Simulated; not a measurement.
Start of a relaxation of (Li,Mg)(Nb,Ti)O3 alloy cell LiMgNbTiO6 (LiNbO3 type start), prepared with a machine-learned potential:

```xyz
20
Lattice="2.5946 -4.4940 0.0000 2.5791 1.4890 4.6633 -5.1971 -3.0006 4.6922" Properties=species:S:1:pos:R:3 pbc="T T T"
Mg    -2.6561    -1.5055     5.2575
Li     2.6627    -1.4947     5.4926
Mg    -0.0333    -0.0472     2.9114
Li     0.0329    -2.9410     7.8387
Ti    -0.0235    -0.0143    -0.0435
Nb     0.0602    -2.9786     4.7297
Ti    -2.6227    -1.5135     2.3026
Nb     2.6438    -1.4524     2.3836
O     -0.6323    -4.5577     3.8608
O      1.8766    -0.0546     3.7764
O     -1.0270    -1.6440     3.8277
O     -1.0546    -4.6904     8.5008
O     -3.5786    -2.7542     3.8633
O      1.6885    -2.8710     3.7569
O      0.8871    -4.3418     6.1225
O      0.9300    -1.2625     1.5147
O      0.6039    -1.5619     6.1547
O     -1.9411    -6.0617     6.1738
O      1.0187    -4.7158     1.5172
O     -1.6461    -3.0966     6.1030
```

Level of theory: PBE (plane waves to 420 eV, PAW). Scalar-relativistic, without spin–orbit coupling; the runs are not spin-polarised. Its k-point mesh 4×4×3, Fermi–Dirac width 0.01 eV.

Held fixed: nothing of the cell; free forces relaxed under 0.03 eV/Å.

Question: What does it relax into, and how much energy is released?

Answer: The energy falls by 0.066 eV, and the end has space group Pc, which the start had and the run cannot lower.

```xyz
20
Lattice="2.5791 -4.4672 0.0000 2.5605 1.4783 4.6551 -5.1831 -2.9925 4.7012" Properties=species:S:1:pos:R:3 pbc="T T T"
Mg    -2.6598    -1.5099     5.2819
Li     2.6401    -1.4862     5.4958
Mg    -0.0459    -0.0522     2.9313
Li     0.0205    -2.9340     7.8464
Ti    -0.0331    -0.0084    -0.0471
Nb     0.0614    -2.9680     4.7278
Ti    -2.6154    -1.5207     2.3035
Nb     2.6311    -1.4338     2.3772
O     -0.6419    -4.5173     3.8656
O      1.8593    -0.0513     3.7616
O     -1.0191    -1.6556     3.8270
O     -1.0676    -4.6561     8.4915
O     -3.5813    -2.7530     3.8627
O      1.6641    -2.8477     3.7586
O      0.8728    -4.3276     6.1122
O      0.9377    -1.2683     1.5150
O      0.6046    -1.5675     6.1409
O     -1.9557    -6.0183     6.1776
O      0.9959    -4.6960     1.5121
O     -1.6465    -3.0985     6.1092
```
